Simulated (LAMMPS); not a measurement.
Symmetric tilt boundaries about [1-10] in C (diamond structure) at 0 K, each the lowest of many starting structures.

Method: classical force field (static), pair style tersoff, file SiCGe.tersoff (SiCGe.tersoff-Si(D)-C); code LAMMPS.

| rotation (°) | energy | Σ | excess volume | plane |
|---|---|---|---|---|
| 26.5 | 4.14 J/m² | 19 | 0.41 Å | (116) |
| 70.5 | 4.42 J/m² | 3 | 0.12 Å | (112) |
| 109 | 0.000 J/m² | 3 | 0.00 Å | (111) |

The zero for the (111) twin is a limit of the potential: it sees only nearest neighbours, whose bonds and angles the twin keeps as in the perfect crystal. It doesn't show that the real twin costs nothing.

Caution: for the Σ19 boundary only one start reached the lowest energy, so a lower structure may have been missed.
